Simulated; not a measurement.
Consider this model of molten Si24O48Al. The frame is taken from the liquid, at a set temperature of 3500 K (mean kinetic temperature of the stretch 3804 K), run with the CHGNet potential and a short-range wall. O atoms were pushed apart under 1.9 Å during the dynamics, to hinder bonds among them. The volume is set by the preparation, not predicted. It is a model cell: composition and starting density were chosen by hand, and all elements were melted together. Formal charges leave 3 electrons over. Levels lie close to the Fermi energy in this frame, and no moments were tried. The stretch lasted under a few ps.

```
AlO48Si24
1.0
   10.31124     0.00000     0.00000
    0.00000    10.31124     0.00000
    0.00000     0.00000    10.31124
Si O Al
24 48 1
Direct
  0.06084   0.40357   0.21368
  0.35582   0.80464   0.32942
  0.36871   0.51859   0.66581
  0.98920   0.18921   0.04184
  0.82968   0.60457   0.54175
  0.21193   0.20131   0.73268
  0.17893   0.55900   0.29136
  0.98083   0.10895   0.81610
  0.66240   0.12254   0.33405
  0.75903   0.41720   0.30322
  0.98232   0.89971   0.64172
  0.62476   0.64481   0.91931
  0.89820   0.71355   0.86858
  0.89041   0.97363   0.20004
  0.73064   0.21340   0.87866
  0.64422   0.44907   0.74132
  0.09466   0.85088   0.92533
  0.99985   0.78398   0.39562
  0.44800   0.80036   0.77077
  0.66901   0.78708   0.21079
  0.43657   0.16653   0.91166
  0.42573   0.02653   0.53943
  0.62753   0.25600   0.11947
  0.32402   0.89157   0.04246
  0.78863   0.04612   0.26673
  0.55987   0.13231   0.21038
  0.96250   0.54497   0.59412
  0.18527   0.49596   0.13871
  0.57871   0.73360   0.06043
  0.08614   0.80395   0.58527
  0.93909   0.03951   0.06756
  0.81850   0.10050   0.81697
  0.36289   0.81354   0.18354
  0.63201   0.41605   0.20383
  0.37378   0.91955   0.42117
  0.61429   0.74899   0.77483
  0.45633   0.90710   0.66026
  0.98675   0.60010   0.81975
  0.59214   0.08257   0.48980
  0.73391   0.52861   0.41916
  0.04625   0.27073   0.16168
  0.17053   0.75824   0.82110
  0.21771   0.47144   0.65560
  0.81502   0.81258   0.19942
  0.52007   0.29005   0.99486
  0.16588   0.91761   0.05392
  0.02352   0.91816   0.33504
  0.06744   0.19558   0.92084
  0.58715   0.49748   0.89072
  0.38099   0.80876   0.91707
  0.87535   0.81818   0.69527
  0.29149   0.14441   0.55347
  0.54138   0.83880   0.28225
  0.73905   0.33269   0.76048
  0.78497   0.64190   0.91623
  0.29091   0.66362   0.36775
  0.11833   0.43764   0.35756
  0.73195   0.56059   0.67718
  0.94468   0.80217   0.97533
  0.33073   0.25925   0.81911
  0.10037   0.97594   0.81932
  0.51670   0.43164   0.64473
  0.06162   0.22786   0.72330
  0.85316   0.74474   0.45377
  0.59173   0.09769   0.87338
  0.77561   0.22654   0.02757
  0.36742   0.64257   0.73360
  0.02903   0.02875   0.58801
  0.77110   0.26503   0.35620
  0.06785   0.66055   0.31192
  0.36318   0.06744   0.01535
  0.88978   0.47867   0.19441
  0.07928   0.61835   0.68435
```

Method: PBE, scalar-relativistic without spin-orbit coupling (plane waves to 420 eV, PAW). Sampling: the zone centre alone; Fermi-Dirac width 0.1 eV; no spin polarisation, though the count of electrons is odd. One k-point is coarse where levels lie close to the Fermi energy, as here: forces can move by some tenths of an eV/Å on a denser mesh.

**Question.** What static pressure (without the ions' kinetic part) does the frame have on this sampling and cutoff?

**Answer.** -0.10 GPa

**Question.** What forces act on the atoms?

**Answer.** 
```json
[
 {"atom": "Si1", "Fx": "-3.41", "Fy": "6.31", "Fz": "-0.19"},
 {"atom": "Si2", "Fx": "2.60", "Fy": "-2.40", "Fz": "1.53"},
 {"atom": "Si3", "Fx": "0.33", "Fy": "-7.51", "Fz": "-3.00"},
 {"atom": "Si4", "Fx": "-3.71", "Fy": "0.47", "Fz": "5.23"},
 {"atom": "Si5", "Fx": "-2.44", "Fy": "-2.13", "Fz": "0.02"},
 {"atom": "Si6", "Fx": "1.84", "Fy": "-1.34", "Fz": "-3.82"},
 {"atom": "Si7", "Fx": "4.74", "Fy": "5.24", "Fz": "-0.07"},
 {"atom": "Si8", "Fx": "2.36", "Fy": "-0.71", "Fz": "-5.17"},
 {"atom": "Si9", "Fx": "0.64", "Fy": "1.08", "Fz": "3.81"},
 {"atom": "Si10", "Fx": "1.25", "Fy": "2.09", "Fz": "-0.67"},
 {"atom": "Si11", "Fx": "3.35", "Fy": "2.53", "Fz": "-0.64"},
 {"atom": "Si12", "Fx": "1.77", "Fy": "4.73", "Fz": "0.69"},
 {"atom": "Si13", "Fx": "1.97", "Fy": "-1.29", "Fz": "-6.84"},
 {"atom": "Si14", "Fx": "5.19", "Fy": "-7.41", "Fz": "0.23"},
 {"atom": "Si15", "Fx": "-4.15", "Fy": "-1.40", "Fz": "-3.95"},
 {"atom": "Si16", "Fx": "-1.38", "Fy": "3.27", "Fz": "-0.61"},
 {"atom": "Si17", "Fx": "1.28", "Fy": "-0.62", "Fz": "-1.76"},
 {"atom": "Si18", "Fx": "0.34", "Fy": "-3.89", "Fz": "2.16"},
 {"atom": "Si19", "Fx": "2.01", "Fy": "-3.26", "Fz": "0.54"},
 {"atom": "Si20", "Fx": "-6.37", "Fy": "-2.83", "Fz": "-2.05"},
 {"atom": "Si21", "Fx": "2.70", "Fy": "0.09", "Fz": "1.66"},
 {"atom": "Si22", "Fx": "-0.89", "Fy": "0.22", "Fz": "-0.43"},
 {"atom": "Si23", "Fx": "-2.73", "Fy": "3.39", "Fz": "-0.68"},
 {"atom": "Si24", "Fx": "1.44", "Fy": "1.97", "Fz": "0.34"},
 {"atom": "O25", "Fx": "-5.31", "Fy": "3.42", "Fz": "3.86"},
 {"atom": "O26", "Fx": "1.53", "Fy": "1.72", "Fz": "0.01"},
 {"atom": "O27", "Fx": "-0.55", "Fy": "-0.01", "Fz": "-2.93"},
 {"atom": "O28", "Fx": "-1.59", "Fy": "0.00", "Fz": "2.14"},
 {"atom": "O29", "Fx": "2.48", "Fy": "-1.41", "Fz": "-0.53"},
 {"atom": "O30", "Fx": "1.93", "Fy": "-5.15", "Fz": "-3.66"},
 {"atom": "O31", "Fx": "0.64", "Fy": "0.21", "Fz": "0.57"},
 {"atom": "O32", "Fx": "3.93", "Fy": "-0.89", "Fz": "-0.62"},
 {"atom": "O33", "Fx": "-3.63", "Fy": "1.85", "Fz": "-7.85"},
 {"atom": "O34", "Fx": "0.27", "Fy": "-3.13", "Fz": "-1.35"},
 {"atom": "O35", "Fx": "-0.75", "Fy": "2.96", "Fz": "3.08"},
 {"atom": "O36", "Fx": "-4.58", "Fy": "-0.30", "Fz": "3.25"},
 {"atom": "O37", "Fx": "-1.17", "Fy": "2.35", "Fz": "-1.48"},
 {"atom": "O38", "Fx": "0.61", "Fy": "-0.64", "Fz": "0.79"},
 {"atom": "O39", "Fx": "-1.16", "Fy": "-0.07", "Fz": "-2.41"},
 {"atom": "O40", "Fx": "1.62", "Fy": "-0.53", "Fz": "0.38"},
 {"atom": "O41", "Fx": "-0.07", "Fy": "-6.33", "Fz": "-1.61"},
 {"atom": "O42", "Fx": "-1.54", "Fy": "-0.28", "Fz": "1.19"},
 {"atom": "O43", "Fx": "0.83", "Fy": "0.76", "Fz": "-0.21"},
 {"atom": "O44", "Fx": "3.69", "Fy": "2.70", "Fz": "-0.82"},
 {"atom": "O45", "Fx": "0.05", "Fy": "-1.37", "Fz": "1.52"},
 {"atom": "O46", "Fx": "0.79", "Fy": "-1.63", "Fz": "-0.48"},
 {"atom": "O47", "Fx": "-1.58", "Fy": "3.04", "Fz": "-3.40"},
 {"atom": "O48", "Fx": "3.01", "Fy": "0.21", "Fz": "0.40"},
 {"atom": "O49", "Fx": "-0.33", "Fy": "-0.39", "Fz": "-1.44"},
 {"atom": "O50", "Fx": "0.66", "Fy": "1.57", "Fz": "0.50"},
 {"atom": "O51", "Fx": "-4.21", "Fy": "-3.17", "Fz": "5.27"},
 {"atom": "O52", "Fx": "2.68", "Fy": "-1.82", "Fz": "2.12"},
 {"atom": "O53", "Fx": "3.19", "Fy": "-0.41", "Fz": "1.93"},
 {"atom": "O54", "Fx": "0.59", "Fy": "-4.04", "Fz": "2.75"},
 {"atom": "O55", "Fx": "-6.98", "Fy": "-2.59", "Fz": "3.10"},
 {"atom": "O56", "Fx": "0.94", "Fy": "-0.84", "Fz": "-0.36"},
 {"atom": "O57", "Fx": "-0.56", "Fy": "-3.57", "Fz": "1.73"},
 {"atom": "O58", "Fx": "1.19", "Fy": "1.24", "Fz": "-2.70"},
 {"atom": "O59", "Fx": "3.64", "Fy": "4.40", "Fz": "2.51"},
 {"atom": "O60", "Fx": "1.46", "Fy": "-0.59", "Fz": "1.19"},
 {"atom": "O61", "Fx": "-4.02", "Fy": "2.10", "Fz": "0.26"},
 {"atom": "O62", "Fx": "-3.08", "Fy": "0.84", "Fz": "0.55"},
 {"atom": "O63", "Fx": "-1.53", "Fy": "0.22", "Fz": "-2.29"},
 {"atom": "O64", "Fx": "0.78", "Fy": "-0.51", "Fz": "0.24"},
 {"atom": "O65", "Fx": "-1.05", "Fy": "2.60", "Fz": "-0.41"},
 {"atom": "O66", "Fx": "-0.71", "Fy": "1.32", "Fz": "2.59"},
 {"atom": "O67", "Fx": "2.27", "Fy": "8.54", "Fz": "2.88"},
 {"atom": "O68", "Fx": "-2.04", "Fy": "2.77", "Fz": "0.07"},
 {"atom": "O69", "Fx": "-1.82", "Fy": "-1.19", "Fz": "-0.38"},
 {"atom": "O70", "Fx": "-3.34", "Fy": "3.95", "Fz": "0.91"},
 {"atom": "O71", "Fx": "0.01", "Fy": "-2.14", "Fz": "-0.38"},
 {"atom": "O72", "Fx": "1.47", "Fy": "-3.09", "Fz": "2.48"},
 {"atom": "Al73", "Fx": "2.64", "Fy": "0.72", "Fz": "0.73"}
]
```
(forces in eV/Å)
